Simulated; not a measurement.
Consider the following.

```xyz
2
Lattice="4.0592 0.0000 0.0000 0.0000 4.0592 0.0000 2.0296 -2.0296 2.8504" Properties=species:S:1:pos:R:3 pbc="T T T"
Ca     0.0000     0.0000     0.0000
S      2.0296     2.0296     0.0000
```

No spin polarisation.

The values are results of PBE, no SOC, not measurements. Settings: 10×10×10 k-points, 0.05 eV Fermi–Dirac smearing.

### Question
Predict the smallest direct gap.

### Answer
3.18 eV.

### Question
Predict the band gap.

### Answer
2.39 eV.

### Question
What is the computed pressure (mean of the normal stresses, compression positive)?

### Answer
-0.45 GPa.

The cells carry an imposed strain or load. Whether these cells are dynamically stable was not tested. The cell was made from CaS in the rock salt structure (space group Fm-3m, No. 225) by this change: biaxial strain +0.50 %, plane normal [001], relaxed out of plane.
